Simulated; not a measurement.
(MgSe)6/(LiBr)6 rock salt (001) superlattice on BaO

A (001) superlattice of 6 layers of MgSe and 6 of LiBr (both in the rock salt type), in-plane lattice that of BaO; the cell holds Mg6Se6Li6Br6.

Levels used, each named beside its values: PBE (plane waves to 420 eV, PAW); HSE06 (plane waves to 420 eV, PAW). Geometries and values that name no level are of the first. No spin–orbit coupling; PBE gaps are too small against experiment. Its k-point mesh 6×6×1, Fermi–Dirac width 0.01 eV. HSE06 ran on meshes of its own (4×4×1); its edges and gaps are taken over the mesh and over extra points off it, mostly where PBE has its edges.

| Property | Result |
|---|---|
| period | 32.88 Å |
| in-plane lattice vector | 3.941 Å |
| strain of bulk MgSe held on this lattice, in plane and along the normal | +1.20 %, then -0.70 % |
| strain of bulk LiBr held on this lattice, in plane and along the normal | +1.16 %, then -0.93 % |
| PBE gap of the superlattice over the mesh and listed points off it | 1.96 eV |
| band offsets | not given, since the middle of a layer isn't like its bulk (the averaged potential bends, or planes rumple or pair) |
| HSE06 gap of the superlattice over the mesh and listed points off it | 2.82 eV |

```xyz
24
Lattice="3.9412 0.0000 0.0000 0.0000 3.9412 0.0000 0.0000 0.0000 32.8832" Properties=species:S:1:pos:R:3 pbc="T T T"
Mg     0.0000     0.0000     0.0722
Se     1.9706     1.9706    -0.0036
Mg     1.9706     1.9706     2.7220
Se     0.0000     0.0000     2.7628
Mg     0.0000     0.0000     5.4981
Se     1.9706     1.9706     5.4755
Mg     1.9706     1.9706     8.2033
Se     0.0000     0.0000     8.2258
Mg     0.0000     0.0000    10.9793
Se     1.9706     1.9706    10.9385
Mg     1.9706     1.9706    13.6291
Se     0.0000     0.0000    13.7050
Li     0.0000     0.0000    16.3514
Br     1.9706     1.9706    16.4575
Li     1.9706     1.9706    19.2409
Br     0.0000     0.0000    19.1894
Li     0.0000     0.0000    21.9060
Br     1.9706     1.9706    21.9317
Li     1.9706     1.9706    24.6785
Br     0.0000     0.0000    24.6528
Li     0.0000     0.0000    27.3436
Br     1.9706     1.9706    27.3950
Li     1.9706     1.9706    30.2331
Br     0.0000     0.0000    30.1270
```
